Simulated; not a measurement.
## Response to strain in SnO

The parent structure is SnO (space group P4/nmm, No. 129; a = 3.793 Å, c = 4.764 Å; layered, stacked along the Cartesian z axis). Axes: x, y, z lie along a, b, c of the conventional cell.

Strains are applied to the cell and any free atomic positions relax.

The values are results of r2SCAN+rVV10, without spin-orbit coupling, not measurements.

**Question.** Only one of these has no band gap. Which?
A) uniaxial strain ε_zz = −3.98 %
B) isotropic strain +0.60 %
C) isotropic strain +0.51 %

**Answer.** A, uniaxial strain ε_zz = −3.98 %. Computed: isotropic strain +0.60 %: 0.18 eV; isotropic strain +0.51 %: 0.15 eV; uniaxial strain ε_zz = −3.98 %: zero

The mesh was chosen for an insulator and is coarse for the gapless case. Stability against distortions was not tested. The base started in Cmce and relaxed to P4/nmm at this level. The final runs are not spin-polarised. The zero or small gap of SnO can change with the level of theory.
